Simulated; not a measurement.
Amorphous Si$_{24}$O$_{48}$Cu, 73 atoms at 2.27 g/cm³, one PBE-relaxed geometry, zone centre. Methods: PBE, scalar-relativistic without spin-orbit coupling; r2SCAN, scalar-relativistic without spin-orbit coupling; HSE06, scalar-relativistic without spin-orbit coupling. Plane waves to 420 eV (r2SCAN 500 eV); exact exchange is cut at the cell's faces. In the spin-polarised cell the level spacing at the Fermi energy can part levels of unlike spin. At PBE the levels at the filled edge of the gap are localised (band-tail or defect states). The spacing changes strongly with the k-mesh, so it is a value of this cell and mesh.

The cell was made by melting and quenching with the CHGNet potential and then relaxed with DFT. O atoms were pushed apart under 1.9 Å during the dynamics, to hinder bonds among them. The hot cell started wider than the set density and was brought back towards it in steps. It is the lowest in DFT energy of 2 quenches. It is a model cell: composition and starting density were chosen by hand, and all elements were melted together. No dispersion term was used. Its density started from a set value of 2.27 and ended at 2.27 g/cm³. Cooling (nominally 400 K/ps over its main leg) ran many orders faster than in experiment, which tends to leave more defects and strain. A cell of this size samples the disorder only roughly. The volume was held where the preparation left it and the shape relaxed, at a PBE pressure of 0.9 GPa. Stress components on the final sampling reach 0.9 GPa. On a 2×2×2 Γ-centred mesh force components of up to 0.34 eV/Å stay, since the relaxation ran on the zone centre alone.

The relaxation ran on the zone centre alone. At PBE the level spacing at the Fermi energy is 0.17 eV on a 2×2×2 Γ-centred mesh, and the spacing at the zone centre alone 0.42 eV.

Task: What zone-centre spacing does r2SCAN give, roughly?

Result: 0.77 eV (+0.35 eV against PBE).

Task: What zone-centre spacing does HSE06 give, roughly?

Result: 1.07 eV (+0.65 eV against PBE).

The highest filled and the lowest empty state spread over these numbers of atoms (participation numbers): PBE: 4.6 and 9.9; r2SCAN: 3.7 and 12.6; HSE06: 4.1 and 19.1.
